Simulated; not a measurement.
Take NbN in the rock salt structure (space group Fm-3m, No. 225; a = 4.4113 Å) as the base.

All numbers come from r2SCAN/PAW, no spin-orbit coupling.

For the base:

- Band gap: zero
- Volume per atom: 10.73 Å³
- Gap character: absent

Now apply this change: full substitution Nb → Y; the structure is relaxed again.

Problem. What happens to the band gap, hole mass, volume per atom, electron mass and gap character?

Solution. The band gap becomes 0.58 eV (base: zero); the hole mass (degenerate bands, along [100]) amounts to 0.17, 1.1, 1.1 mₑ (at Γ); the volume per atom goes up by 3.94 Å³ to 14.67 Å³; the electron mass comes out as 1.3 mₑ along k, 0.15 mₑ across (at X); the gap character becomes indirect, Γ → X (base: absent).

Masses are band curvatures over ±0.01 Å⁻¹ around the edge. Along k means along the line from Γ to the band edge. Whether these cells are dynamically stable was not tested. The final runs are not spin-polarised.
